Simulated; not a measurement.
A periodic cell of InSb (zinc blende) whose third vector is tilted, so that it holds one planar fault; atoms relaxed along the normal.

```xyz
12
Lattice="6.6351 0.0000 0.0000 0.0000 4.6918 0.0000 0.0000 4.4311 14.0753" Properties=species:S:1:pos:R:3 pbc="T T T"
In     0.0000     0.0000    12.9050
Sb     1.6588     0.0000     1.1667
In     3.3176     2.3459     1.1702
Sb     4.9764     2.3459    12.9086
In     0.0000     0.0000     3.5153
Sb     1.6588     0.0000     5.8630
In     3.3176     2.3459     5.8652
Sb     4.9764     2.3459     3.5177
In     0.0000     0.0000     8.2100
Sb     1.6588     0.0000    10.5575
In     3.3176     2.3459    10.5600
Sb     4.9764     2.3459     8.2122
```

k-points: Γ-centred 4×6×2 mesh; occupations: Fermi-Dirac, 0.050 eV; spin polarisation not allowed. No spin-orbit coupling.

By how much is the crystal slipped, and what fault energy does PBE give against the unslipped cell?

On the {110} plane the upper crystal moved by 17/18 of 1/2<110>, a shift of (0.00, 4.43) Å; the fault energy is 2 mJ/m² at the held height of the stack.
